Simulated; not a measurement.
# BeS: x(Ca) = 0.25, 8 atoms, Pmm2

The reference is BeS in the zinc blende structure (space group F-43m, No. 216; a = 4.838 Å).

The other end (x = 1) is CaS in the zinc blende structure (space group F-43m, No. 216; a hypothetical phase, not in the database extracts checked): 30.20 Å³/atom, gap 3.59 eV; this end may not be an ambient phase.

One thing is altered: a fraction x = 0.25 of the Be sites is given to Ca, ordered in a cell of 8 atoms (starting symmetry Pmm2) and fully relaxed.

All numbers come from an electronic-structure code, PBEsol, PAW, cutoff 420 eV, no SOC. Γ-centred 9×4×7 mesh, Fermi–Dirac width 0.05 eV, for the changed cell.

- Volume per atom = 17.02 Å³ (base 14.15 Å³)
- Density = 2.38 g/cm³ (base 2.41 g/cm³)
- Shortest interatomic distance = 2.049 Å (base 2.095 Å)
- Band gap = 1.88 eV (base 2.91 eV)
- Gap character (in this cell's own zone, which can be folded) = direct at Γ
- Valence-band top at Γ (three highest levels, from the VBM) = 0.00, -0.60, -0.61 eV (base 0.00, 0.00, 0.00 eV)
- Mixing energy = +135 meV/atom (against an end that may be hypothetical)
- Bowing parameter b of this ordering, from Eg = [1−x] Eg[0] + x Eg[1] − b x [1−x] = 6.4 eV
- Mean first-shell distances = Be–S 2.143 Å (end compound 2.095 Å), Ca–S 2.664 Å (end compound 2.697 Å)

Each cell is one ordered arrangement of few atoms, which overstates ordering effects compared with a random alloy. No phonon test of stability was made. Under x(Ca) = 0.25, 8 atoms, Pmm2 the cell changed shape so far that it is another structure. Labels are those of the standard path for the cell's own space group.
